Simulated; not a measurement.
# Point defect N on the O site (N_O) in rock-salt MgO

These are PBE, PAW (plane waves to 420 eV) values and carry that method's errors. The supercell holds 64 host sites (2×2×2 repeats of the unit cell), with a 2×2×2 shifted k-point sampling for the final energies. Site at the start: the O site. Finite-size correction: monopole term and site-potential alignment. Dielectric constants: PBE linear response of the host. Host gap at this level: 4.46 eV. A cell of this size leaves errors of a few tenths of an eV. The semilocal functional narrows the gap, so deep levels can fall outside it. Spin–orbit coupling is left out. Each state is the lowest found from its start.

```
charge         moment (μB)  point group  largest move off a lattice site (Å)  image correction with alignment (eV)  above the lowest spin state (eV)
------  ------------------  -----------  -----------------------------------  ------------------------------------  --------------------------------
+1                     2.0      near Oh                                 0.09                                  0.18                              0.00
+1†     not spin-polarised            –                                 0.05                                  0.15                              0.38
0                      1.0      near Oh                                 0.04                                  0.00                              0.00
−1      not spin-polarised           Oh                                 0.05                                  0.20                              0.00
```

† A higher spin state that isn't settled.

Point groups are those of the whole cell at tolerances of 0.03 and 0.1 Å ("near" where only the looser one holds); none is given for unsettled states.

Transition levels above the valence-band maximum: ε(+1/0) = 0.28 eV; ε(0/−1) = 1.25 eV. On the lower envelope of the bound states, inside the gap: (+1/0) at 0.28 eV; (0/−1) at 1.25 eV.

All states together cost about 2.9 core-hours (a rough figure).
